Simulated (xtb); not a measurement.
xtb 6.7.1, GFN2-xTB: W(NH)(NtBu)(F)(Me) (CC(C)(C)[N]=[W]([CH3])(=[NH])[F]), 22 atoms. The geometry is a generated start, not checked to be a minimum at this level.

```
Item                       Value
-----------------  -------------
run flags                 --grad
method                  GFN2-xTB
--acc                1 (default)
--etemp (K)        300 (default)
basis functions               55
valence electrons             56
```

```xyz
22

W      0.1696     1.7059    -1.1371
N      1.2052     0.9984    -2.4003
H      1.6978     0.3943    -3.0613
N     -0.4915     0.4709    -0.0273
C     -0.6261    -0.8826     0.3827
C      0.1065    -1.7518    -0.6579
C      0.0271    -1.0608     1.7653
C     -2.1099    -1.2793     0.4517
H      0.0329    -2.8081    -0.4179
H     -0.3341    -1.5675    -1.6396
H      1.1554    -1.4489    -0.6852
H     -0.0744    -2.0886     2.1087
H      1.0831    -0.8006     1.6979
H     -0.4502    -0.3995     2.4850
H     -2.2142    -2.3148     0.7681
H     -2.6322    -0.6374     1.1577
H     -2.5638    -1.1576    -0.5303
F     -1.1830     2.9546    -1.6732
C      1.6189     2.7325     0.1752
H      2.5856     2.2680     0.4103
H      1.1474     2.9742     1.1466
H      1.8499     3.6988    -0.3190
```

Charge 0 and multiplicity 1 are set for this test and not shown to be the ground state.

One run each on 1 thread. Values of broydamp tried: 0.02, 0.05, 0.1, 0.2, 0.4 (default), 0.6, 0.8, 1.

Question: Predict the course of the SCC iterations along this series.

Answer: Fewest SCC iterations: 0.1 with 22. The count rises to 34 at 1. All converge to one solution.

```json
[
 {"broydamp": "0.02", "SCC iterations": "32", "end": "same solution"},
 {"broydamp": "0.05", "SCC iterations": "27", "end": "same solution"},
 {"broydamp": "0.1", "SCC iterations": "22", "end": "same solution"},
 {"broydamp": "0.2", "SCC iterations": "24", "end": "same solution"},
 {"broydamp": "0.4 (default)", "SCC iterations": "26", "end": "same solution"},
 {"broydamp": "0.6", "SCC iterations": "28", "end": "same solution"},
 {"broydamp": "0.8", "SCC iterations": "29", "end": "same solution"},
 {"broydamp": "1", "SCC iterations": "34", "end": "same solution"}
]
```
